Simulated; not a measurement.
Start of a relaxation of (Hf,La)(O,F)O alloy cell HfLaFO3 (polar orthorhombic (Pca2_1) start), prepared with a machine-learned potential:

```yaml
crystal:
  lattice:
    - [-0.20456, 5.42047, 5.37452]
    - [0.01694, -5.59731, 5.55199]
    - [5.62301, -5.62350, -0.00919]
  atoms:
    - { symbol: La, position: [0.22497, 0.98672, 0.98331] }
    - { symbol: La, position: [0.72912, 0.49123, 0.00236] }
    - { symbol: Hf, position: [0.21716, 0.51744, 0.99520] }
    - { symbol: Hf, position: [0.70923, 0.02327, 0.98538] }
    - { symbol: Hf, position: [0.74725, 0.98559, 0.45759] }
    - { symbol: La, position: [0.22526, 0.50503, 0.45924] }
    - { symbol: Hf, position: [0.72812, 0.53261, 0.49772] }
    - { symbol: La, position: [0.24634, 0.00439, 0.51430] }
    - { symbol: F, position: [0.44697, 0.91705, 0.40276] }
    - { symbol: O, position: [0.87770, 0.46964, 0.38306] }
    - { symbol: F, position: [0.31002, 0.61294, 0.72406] }
    - { symbol: F, position: [0.80405, 0.11209, 0.65236] }
    - { symbol: O, position: [0.48889, 0.28532, 0.17241] }
    - { symbol: O, position: [0.03480, 0.88566, 0.17313] }
    - { symbol: F, position: [0.07465, 0.33729, 0.84154] }
    - { symbol: O, position: [0.63011, 0.83980, 0.86668] }
    - { symbol: O, position: [0.84426, 0.65365, 0.70819] }
    - { symbol: O, position: [0.34900, 0.14991, 0.74538] }
    - { symbol: O, position: [0.85105, 0.11191, 0.25075] }
    - { symbol: O, position: [0.39899, 0.59716, 0.23926] }
    - { symbol: O, position: [0.10361, 0.85296, 0.74606] }
    - { symbol: O, position: [0.64728, 0.34557, 0.74556] }
    - { symbol: O, position: [0.64342, 0.85573, 0.24516] }
    - { symbol: O, position: [0.11976, 0.37905, 0.20854] }
```

The numbers are results of r2SCAN (plane waves to 500 eV, PAW), not measurements. Scalar-relativistic, without spin–orbit coupling. Its k-point mesh 4×4×4, Fermi–Dirac width 0.01 eV.

Held fixed: nothing of the cell; free forces relaxed under 0.03 eV/Å.

What does it relax into, and how much energy is released?

The energy falls by 1.095 eV, and the end has space group P1.

```yaml
crystal:
  lattice:
    - [-0.01092, 5.42932, 5.45111]
    - [0.02071, -5.39209, 5.41567]
    - [5.39894, -5.43121, -0.01847]
  atoms:
    - { symbol: La, position: [0.23973, 0.98813, 0.00786] }
    - { symbol: La, position: [0.73559, 0.50581, 0.98713] }
    - { symbol: Hf, position: [0.20484, 0.50746, 0.00118] }
    - { symbol: Hf, position: [0.72248, 0.99037, 0.01309] }
    - { symbol: Hf, position: [0.73733, 0.97324, 0.49889] }
    - { symbol: La, position: [0.24330, 0.49737, 0.48974] }
    - { symbol: Hf, position: [0.72179, 0.53004, 0.48783] }
    - { symbol: La, position: [0.22631, 0.00521, 0.49119] }
    - { symbol: F, position: [0.45414, 0.74651, 0.50875] }
    - { symbol: O, position: [0.82609, 0.61744, 0.25787] }
    - { symbol: F, position: [0.35299, 0.58370, 0.80925] }
    - { symbol: F, position: [0.81122, 0.23559, 0.53317] }
    - { symbol: O, position: [0.40917, 0.19383, 0.22380] }
    - { symbol: O, position: [0.04803, 0.90142, 0.19042] }
    - { symbol: F, position: [0.08712, 0.38223, 0.74905] }
    - { symbol: O, position: [0.67734, 0.91239, 0.76551] }
    - { symbol: O, position: [0.86559, 0.62375, 0.73156] }
    - { symbol: O, position: [0.37287, 0.11769, 0.76206] }
    - { symbol: O, position: [0.82601, 0.12448, 0.25038] }
    - { symbol: O, position: [0.40391, 0.58416, 0.23756] }
    - { symbol: O, position: [0.08746, 0.85697, 0.75484] }
    - { symbol: O, position: [0.66943, 0.31928, 0.75963] }
    - { symbol: O, position: [0.62048, 0.86760, 0.26298] }
    - { symbol: O, position: [0.10879, 0.38731, 0.22626] }
```
